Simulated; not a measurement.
Structure of amorphous Si65 on germanium (001) (periodic cell): Atoms 1 to 56 are the crystal's; the lateral cell is the crystal's, and c was relaxed.

```
Ge56Si65
1.0
   11.52000     0.00000     0.00000
    0.00000    11.52000     0.00000
    0.00000     0.00000    20.59123
Ge Si
56 65
Direct
  0.10189   0.35928   0.00943
  0.34933   0.10522   0.99523
  0.04768   0.88793   0.96545
  0.32963   0.60994   0.99060
  0.60046   0.35950   0.00375
  0.86583   0.13240   0.01928
  0.62995   0.87225   0.00801
  0.83882   0.60615   0.01406
  0.98432   0.98305   0.07232
  0.23263   0.23026   0.07258
  0.97521   0.48410   0.07854
  0.23637   0.73506   0.07544
  0.47919   0.97976   0.07119
  0.72130   0.24356   0.08000
  0.47480   0.49524   0.06507
  0.73279   0.74087   0.08349
  0.11376   0.09903   0.14299
  0.36068   0.36279   0.13837
  0.10092   0.61604   0.14395
  0.36485   0.85017   0.14531
  0.60186   0.10877   0.14395
  0.85227   0.35912   0.14831
  0.60087   0.61035   0.14348
  0.86224   0.86671   0.14897
  0.97710   0.22204   0.21009
  0.23911   0.97633   0.21396
  0.98508   0.73882   0.21912
  0.23128   0.48322   0.20790
  0.48495   0.23953   0.21326
  0.72807   0.98549   0.21613
  0.48573   0.73217   0.21830
  0.72870   0.48757   0.21524
  0.10461   0.35283   0.27303
  0.36591   0.10553   0.27978
  0.11659   0.85747   0.29002
  0.35881   0.60112   0.28277
  0.60983   0.36146   0.28878
  0.85005   0.11149   0.28755
  0.61236   0.85470   0.28828
  0.85012   0.61587   0.28513
  0.97380   0.97791   0.35216
  0.22539   0.22195   0.34014
  0.98376   0.47950   0.34154
  0.25068   0.72786   0.35865
  0.49256   0.99077   0.35477
  0.73587   0.24459   0.36436
  0.47559   0.47759   0.35687
  0.71051   0.71257   0.36143
  0.10787   0.10235   0.41581
  0.34162   0.34168   0.41702
  0.11070   0.59384   0.41378
  0.38638   0.85680   0.42903
  0.60605   0.11750   0.43282
  0.88107   0.37000   0.42791
  0.86320   0.53254   0.51667
  0.84451   0.84932   0.42025
  0.04098   0.26787   0.48108
  0.24365   0.05462   0.88925
  0.95050   0.70592   0.93544
  0.30912   0.73348   0.68154
  0.84819   0.20537   0.73247
  0.96813   0.87238   0.60884
  0.80720   0.92266   0.77828
  0.46564   0.17229   0.72595
  0.88018   0.88780   0.89119
  0.48290   0.23460   0.93563
  0.57011   0.57713   0.67329
  0.16551   0.11938   0.63486
  0.02812   0.55161   0.87091
  0.23152   0.66889   0.58154
  0.34223   0.35861   0.87867
  0.07410   0.96182   0.69439
  0.06967   0.49101   0.68839
  0.23042   0.22601   0.81956
  0.70591   0.58569   0.76174
  0.84586   0.72826   0.74650
  0.96975   0.70638   0.47544
  0.82856   0.71611   0.63396
  0.75363   0.01001   0.95391
  0.86966   0.39945   0.88353
  0.93189   0.34742   0.66591
  0.03399   0.64571   0.76648
  0.62340   0.38567   0.64356
  0.17709   0.42899   0.48414
  0.74649   0.06005   0.67586
  0.27436   0.23402   0.70833
  0.64274   0.13020   0.88377
  0.57376   0.79220   0.90357
  0.72680   0.97283   0.49134
  0.11310   0.81480   0.53256
  0.37211   0.77596   0.91567
  0.61559   0.59786   0.86496
  0.55803   0.85548   0.51909
  0.99326   0.20375   0.58652
  0.06034   0.54797   0.57887
  0.44351   0.22060   0.49560
  0.30635   0.08667   0.55123
  0.72211   0.48983   0.94327
  0.16827   0.80862   0.75013
  0.46960   0.99271   0.58792
  0.80192   0.49686   0.63018
  0.58054   0.34320   0.75918
  0.45823   0.97342   0.76491
  0.06446   0.13833   0.86717
  0.30010   0.88996   0.82737
  0.96706   0.25349   0.94412
  0.57939   0.14611   0.63358
  0.31488   0.47788   0.56666
  0.62126   0.94946   0.82964
  0.38728   0.56190   0.72359
  0.85546   0.03666   0.57946
  0.47057   0.85899   0.67179
  0.46546   0.48121   0.81860
  0.61877   0.74784   0.61610
  0.20037   0.47870   0.93191
  0.22301   0.96131   0.47651
  0.50508   0.39040   0.54973
  0.25157   0.88194   0.98788
  0.26230   0.42901   0.67510
  0.96617   0.06115   0.77566
  0.74259   0.27719   0.81953
```

Computed with PBE, scalar-relativistic without spin-orbit coupling (plane waves to 420 eV, PAW).

The film was packed at random, melted and quenched on the CHGNet potential while the crystal's atoms were held, annealed with the faces free, and all was then relaxed with DFT. The hot cell started wider than the set density and was brought back towards it in steps. It is the lowest in DFT energy of 8 quenches. It is a model cell: composition and starting density were chosen by hand. No dispersion term was used.

Neighbours within Ge-Ge 2.80 Å, Ge-Si 2.77 Å, Si-Si 2.66 Å count as bonded.

### Question
Which bonds join crystal and film, and how many per nm² of interface (two interfaces a cell)?

### Answer
Ge-Si: 34 (12.8 per nm²).

### Question
Give the coordination and bond lengths of the film's atoms.

### Answer

```yaml
Mean coordination of Si: 3.91 (6 with 3, 59 with 4)
Mean Si-Si bond: 2.391 Å (spread 0.051 Å, 110 counted)
Bond angle at Si: mean 108.7°, spread 13.4°
```
